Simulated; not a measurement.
Seebeck coefficient (μV/K, mean over directions) of n-type MgSe (Fm-3m) against carrier density, PBEsol, rigid bands. Computed gap 1.78 eV; densities at which minority carriers matter at this gap, or further valleys turn the trend, are left out. Conductivity mass 0.29 mₑ (harmonic mean over directions), N_c = 1.3e19 cm⁻³ at 300 K.

| electron density | 300 K | 500 K |
|---|---|---|
| 1e16 cm⁻³ | -830 | -897 |
| 1e17 cm⁻³ | -632 | -698 |
| 1e18 cm⁻³ | -434 | -500 |
| 3e18 cm⁻³ | -340 | -406 |
| 1e19 cm⁻³ | ? | -304 |
| 3e19 cm⁻³ | -157 | -215 |
| 1e20 cm⁻³ | -84 | ? |
| 3e20 cm⁻³ | -43 | -71 |
| 1e21 cm⁻³ | -21 | ? |

Problem. Some entries are withheld; supply them.

Solution. 
- 1e19 cm⁻³, 300 K: -241
- 1e20 cm⁻³, 500 K: -129
- 1e21 cm⁻³, 500 K: -35

Rigid bands with a gap fixed in temperature, one relaxation time for all states, no polarons or phonon drag, and whether or not such doping can be reached. Spin-orbit coupling is left out.
